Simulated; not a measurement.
Adsorption energy and surface dipole of Cl on the 1x1 (001) (indexed on the two-atom tetragonal cell) surface of TiAl (cut with top plane Al), one in a 2x2 cell, started at the site 'bridge Al-Al (span 2.8 Å)', worked from the runs' numbers; total energies count from the potentials' own zero.

Level of theory: PBE (plane waves to 420 eV, PAW).

Set-up: 21 atoms, 7.9 Å thick at the start under the adsorbate (thin: gaps and levels are the slab's own); mesh 5x5x1; 0.1 eV smearing; dipole correction on; 8 atoms held, the rest relaxed; held to the start's symmetry, so lower structures may exist; no spin, no spin-orbit, no U, no dispersion correction. At the end it is bonded to 2 Al. In PBE it is, or lies within 0.03 eV of, the lowest of the starts that converged.

```tsv
quantity	value
slab with the adsorbate	-27530.898 eV
clean slab, same cell and mesh	-26448.894 eV
reference, ½ Cl2(g)	-1079.444 eV
area of the cell	31.93 Å²
change of the step from the bottom to the top vacuum level	0.213 eV
```

Problem. What is the adsorption energy against this reference?

Solution. E(slab + adsorbate) − E(slab) − E(reference) = -2.56 eV, so in this state the adsorbate is more stable than in the reference, at a coverage of 3.13 a nm².

Problem. What dipole does adsorption add to the slab along the outward normal (Helmholtz relation, ε₀ = 0.005526 e/(V·Å))?

Solution. p = −ε₀·A·ΔV = -0.038 e·Å = -0.18 D; its negative end points to the vacuum, which raises the vacuum level.
